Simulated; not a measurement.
A structure of (AlN)3/(GaN)5 wurtzite (11-20) superlattice on AlN off equilibrium:

```
CELL_PARAMETERS angstrom
      5.42176     0.00000     0.00000
      0.00000     5.01815     0.00000
      0.00000     0.00000    12.94299
ATOMIC_POSITIONS crystal
  Al 0.00000 0.00000 0.00000
  N  0.00000 0.37600 0.00000
  Al 0.66667 0.50000 0.00000
  N  0.66667 0.87600 0.00000
  Al 0.50000 0.00000 0.12092
  N  0.50000 0.37600 0.12092
  Al 0.16667 0.50000 0.12092
  N  0.16667 0.87600 0.12092
  Al 0.00000 0.00000 0.24185
  N  0.00000 0.37600 0.24185
  Al 0.66667 0.50000 0.24185
  N  0.66667 0.87600 0.24185
  Ga 0.50000 0.00000 0.36603
  N  0.50000 0.37600 0.36603
  Ga 0.16667 0.50000 0.36603
  N  0.16667 0.87600 0.36603
  Ga 0.00000 0.00000 0.49348
  N  0.00000 0.37600 0.49348
  Ga 0.66667 0.50000 0.49348
  N  0.66667 0.87600 0.49348
  Ga 0.50000 0.00000 0.62092
  N  0.50000 0.37600 0.62092
  Ga 0.16667 0.50000 0.62092
  N  0.16667 0.87600 0.62092
  Ga 0.00000 0.00000 0.74837
  N  0.00000 0.37600 0.74837
  Ga 0.66667 0.50000 0.74837
  N  0.66667 0.87600 0.74837
  Ga 0.50000 0.00000 0.87582
  N  0.50000 0.37600 0.87582
  Ga 0.16667 0.50000 0.87582
  N  0.16667 0.87600 0.87582
```

Calculation: PBE (plane waves to 420 eV, PAW). No spin–orbit coupling. Its k-point mesh 5×5×2, Fermi–Dirac width 0.01 eV.

What forces act on the atoms (eV/Å, in the order given), and what is the pressure?


| atom | Fx | Fy | Fz |
|---|---|---|---|
| Al1 | 0.062 | -0.378 | -0.420 |
| N2 | -0.380 | 0.009 | 0.455 |
| Al3 | -0.062 | -0.378 | -0.420 |
| N4 | 0.380 | 0.009 | 0.455 |
| Al5 | -0.029 | -0.335 | 0.000 |
| N6 | -0.020 | 0.321 | 0.000 |
| Al7 | 0.029 | -0.335 | 0.000 |
| N8 | 0.020 | 0.321 | 0.000 |
| Al9 | 0.062 | -0.378 | 0.420 |
| N10 | -0.380 | 0.009 | -0.455 |
| Al11 | -0.062 | -0.378 | 0.420 |
| N12 | 0.380 | 0.009 | -0.455 |
| Ga13 | 0.356 | -0.545 | 0.444 |
| N14 | 0.879 | 0.918 | -0.397 |
| Ga15 | -0.356 | -0.545 | 0.444 |
| N16 | -0.879 | 0.918 | -0.397 |
| Ga17 | 0.479 | -0.612 | 0.060 |
| N18 | 0.552 | 0.614 | 0.024 |
| Ga19 | -0.479 | -0.612 | 0.060 |
| N20 | -0.552 | 0.614 | 0.024 |
| Ga21 | 0.465 | -0.605 | 0.000 |
| N22 | 0.548 | 0.606 | 0.000 |
| Ga23 | -0.465 | -0.605 | 0.000 |
| N24 | -0.548 | 0.606 | 0.000 |
| Ga25 | 0.479 | -0.612 | -0.060 |
| N26 | 0.552 | 0.614 | -0.024 |
| Ga27 | -0.479 | -0.612 | -0.060 |
| N28 | -0.552 | 0.614 | -0.024 |
| Ga29 | 0.356 | -0.545 | -0.444 |
| N30 | 0.879 | 0.918 | 0.397 |
| Ga31 | -0.356 | -0.545 | -0.444 |
| N32 | -0.879 | 0.918 | 0.397 |

Pressure: 6.35 GPa.
